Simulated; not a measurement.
Base system: GaSe in the beta-GaS type structure (space group P6_3/mmc, No. 194; a = 3.769 Å, c = 15.960 Å; layered, stacked along the Cartesian z axis).

Perturbation: the layers are restacked (one layer a cell, next layer shifted by a/√3 one way, start R3m; a/√3 is a third of the long diagonal of a hexagonal layer's cell, and shifts in brackets are in units of the in-plane vectors) and relaxed.

Levels (PAW): PBE-D3(BJ) (420 eV, scalar-relativistic without spin-orbit coupling); HSE06 (420 eV, no spin-orbit coupling).

The geometry is relaxed with PBE-D3(BJ).

```
Property               Value
-------------------  -------
PBE-D3(BJ) band gap  0.81 eV
```

Q: How does going to HSE06 change the band gap?

A: The band gap goes up by 0.868 eV, from 0.81 eV to 1.67 eV.

Single points use the geometry relaxed with PBE-D3(BJ). HSE06 gaps are upper bounds (no full band path). Whether these cells are dynamically stable was not tested.
